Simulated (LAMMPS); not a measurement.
Segregation of Ni to boundaries in Al (fcc) at 0 K.

All values are model results, not measurements: classical force field (static), pair style eam/alloy, file NiAlH_jea.eam.alloy (LAMMPS).

```
boundary                         strongest binding  binding sites  boundary energy
-------------------------------  -----------------  -------------  ---------------
Σ11 symmetric tilt [1-10] (332)           -0.08 eV            3 %       0.205 J/m²
Σ17 symmetric tilt [1-10] (223)           -0.06 eV           13 %              ___
Σ21 symmetric tilt [111] (4-51)           -0.06 eV            7 %       0.218 J/m²
Σ27 symmetric tilt [1-10] (552)           -0.06 eV           10 %       0.226 J/m²
Σ37 symmetric tilt [001] (610)            -0.11 eV           10 %       0.236 J/m²
Σ39 symmetric tilt [111] (5-72)           -0.07 eV           13 %       0.228 J/m²
Σ51 symmetric tilt [1-10] (772)           -0.08 eV            7 %              ___
```

Question: Complete the blanks.

Answer: 
- Σ17 symmetric tilt [1-10] (223), boundary energy: 0.207 J/m²
- Σ51 symmetric tilt [1-10] (772), boundary energy: 0.214 J/m²

Caution: the potential EAM-type NiAlH_jea.eam.alloy is made for Ni, Ni3Al and hydrogen in them.
